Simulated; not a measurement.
For CsCl-type CdO (model structure), PBE (plane waves, PAW) gives:

```
Quantity                     Result
-------------------  --------------
lattice parameter a         2.933 Å
formation enthalpy   -0.609 eV/atom
```

Q: What does HSE06 (plane waves, PAW) give for the same quantities?

A: 
- lattice constant a: 2.887 Å (decreases by 1.6 %)
- formation enthalpy: -0.573 eV/atom (moves by +0.036 eV/atom)

Changes are worked out from the printed values.

Unless a cell is named, each level is at its own relaxed cell (PBE 12.61, HSE06 12.03 Å³/atom).

Caveats: hybrids on metals are sensitive to the k mesh and can open a false gap (HSE06). The program's density-functional and Hartree–Fock values are scalar-relativistic unless marked +SOC, with PAW data made under PBE.

A model structure was made by putting elements into a prototype or built by hand; it is no filed structure, need not be a known phase, and can be a saddle point held by its symmetry.
